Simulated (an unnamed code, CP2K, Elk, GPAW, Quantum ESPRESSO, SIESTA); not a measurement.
# One structure in several programs: NbRu (P1, 2 atoms in the cell)

Self-consistent single point, at a second geometry (lattice scaled by 0.98). First geometry:

```
NbRu
1.0
    3.05347     0.00000     0.00000
    0.00000     3.05347     0.00000
    0.00000     0.00000     3.42502
Nb Ru
1 1
Direct
  0.00173   0.00592   0.99723
  0.49827   0.49408   0.50277
```

Shared settings, as the unnamed code writes them: kpoints.mp_grid.grid = 8 8 7; scf.occupations.method = fermi_dirac; scf.occupations.width = 0.0073 Ry. Potentials and cutoffs stand in the table.

```json
[
 {"code": "GPAW", "model": "PBEsol, GPAW PAW datasets PBEsol (made by gpaw-setup)", "ΔF from the first geometry (meV/atom)": "-4.5", "pressure (GPa)": "7.01", "largest force (eV/Å)": "0.223", "cutoff": "600 eV"},
 {"code": "unnamed code", "model": "PBEsol, PAW files made with PBE", "ΔF from the first geometry (meV/atom)": "-0.4", "pressure (GPa)": "7.89", "largest force (eV/Å)": "0.225", "cutoff": "default"},
 {"code": "Quantum ESPRESSO", "model": "PBEsol, GBRV 1.5 ultrasoft (PBESOL) pseudopotentials", "ΔF from the first geometry (meV/atom)": "-2.4", "pressure (GPa)": "7.54", "largest force (eV/Å)": "0.224", "cutoff": "40 Ry"},
 {"code": "Elk", "model": "PBEsol, all-electron FP-LAPW, Elk's shipped species files, default APW+lo basis", "ΔF from the first geometry (meV/atom)": "7.0", "pressure (GPa)": "–", "largest force (eV/Å)": "–", "cutoff": "rgkmax 7"},
 {"code": "CP2K", "model": "PBEsol, GPW, DZVP-MOLOPT-SR-GTH basis, GTH-PBE potentials (GTH_POTENTIALS)", "ΔF from the first geometry (meV/atom)": "3.2", "pressure (GPa)": "8.82", "largest force (eV/Å)": "0.229", "cutoff": "grid 500 Ry"},
 {"code": "SIESTA", "model": "GGA PBEsol, numerical atomic orbitals DZP, PseudoDojo PBEsol standard norm-conserving potentials (rewritten from UPF to PSML)", "ΔF from the first geometry (meV/atom)": "-8.4", "pressure (GPa)": "6.84", "largest force (eV/Å)": "0.272", "cutoff": "grid 350 Ry"}
]
```

A dash marks a value that a program does not give, or that is left out as unsure.

On the unnamed code's run: spin polarisation is off.

The spread over the programs that give each value: ΔF from the first geometry within 15.4 meV/atom; pressure within 1.98 GPa; largest force within 0.049 eV/Å.

CP2K and SIESTA use small atom-centred bases, whose incompleteness enters pressures, forces and empty levels differently from a plane-wave cutoff. Elk treats all electrons, but the usual bases taken here (sphere radii, linearisation, local orbitals, empty states) were not tested for convergence, so the values are no reference for the others. The unnamed code's pressure is given at a fixed set of plane waves, as the other plane-wave codes print theirs; with its correction for the finite basis it is 8.02 GPa. In the pressure, CP2K (by 1.28) lies more than 1 GPa from the median of the plane-wave programs.

The starting cell comes from a database of computed structures (which also holds hypothetical and non-ambient phases and stackings), without a prior relaxation at this level. Its atoms were displaced at random from the sites of space group no. 123. For this run, on top of that: lattice scaled by 0.98.

Keys are those of the unnamed code.
